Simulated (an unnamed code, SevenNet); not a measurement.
**C axis length of BaSi2 (P-3m1, No. 164, 3 atoms in the cell; start mp-7655; another space group than a measured phase of this formula) at several levels of theory**

No measured value is used here.

```
level (code)         value (Å)
-------------------  ---------
SevenNet-0               5.093
SevenNet-l3i5            5.414
LDA (unnamed code)             5.155
PBE (unnamed code)             5.335
PBEsol (unnamed code)            ___
PBE-D3(BJ) (unnamed code)        ___
PBE-D4 (unnamed code)          5.259
```

Question: Complete the blanks.

Answer: 
- PBEsol (unnamed code), value (Å): 5.201
- PBE-D3(BJ) (unnamed code), value (Å): 5.246

SevenNet-0, SevenNet-l3i5, LDA, PBE, PBEsol, PBE-D3(BJ), PBE-D4: the relaxation could not lower the start's symmetry, so the cell can be a saddle point above a distorted one. The unnamed code's density-functional and Hartree–Fock values are scalar-relativistic unless marked +SOC, with PAW data made under PBE.

Machine-learned potentials (SevenNet-0, SevenNet-l3i5) are trained on DFT data: a solid inside that data is no test of them.

A start named mp-… is a Materials Project structure, which need not be a measured phase.
